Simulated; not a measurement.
AlN under load (space group P6_3mc), the program with PBE with spin-orbit coupling, rigid bands. Condition of this run: uniaxial stress along c of 4.5 GPa (compression positive) (the target of the relaxation). Band gap 4.15 eV, N_c = 4.47e18 cm⁻³ and N_v = 4.99e19 cm⁻³ at 300 K, conductivity masses along y (a = (3.12, 0.00, 0.00) Å; b = (-1.56, 2.71, 0.00) Å; c = (0.00, 0.00, 4.91) Å) of 0.313 mₑ (electrons) and 3.32 mₑ (holes). Take k_BT = 0.02585 eV.

### Question
Find the intrinsic carrier density and the intrinsic Fermi level.

### Answer
n_i = √(N_c N_v) exp(−E_g/2k_BT) = 1.49e19 × exp(−80.26) = 2.1e-16 cm⁻³. The level lies (k_BT/2) ln(N_v/N_c) = 31 meV from mid-gap (positive towards the conduction band). Each 0.1 eV added to the gap lowers n_i by a factor of 6.9.

### Question
What thermal injection velocity √(2k_BT/πm) limits a ballistic channel along the direction named?

### Answer
9.62e6 cm/s for electrons and 2.95e6 cm/s for holes, a ratio of √(m_h/m_e) = 3.26, for dilute carriers.

### Question
A film of it is 8 nm thick, with its normal along the direction named. Estimate the confinement energies in an infinite well.

### Answer
ħ²π²/(2m t²) = 0.376 eV·nm²/(m/mₑ × t²) gives 18.8 meV for electrons and 1.77 meV for holes, so the gap would widen to about 4.17 eV. Finite barriers and nonparabolic bands lower this, and with several valleys or bands the heaviest mass along the normal sets the lowest level, not this average.

Rigid bands with the computed gap; masses take one relaxation time for all states. Geometry: cell and atoms relaxed with PBEsol.
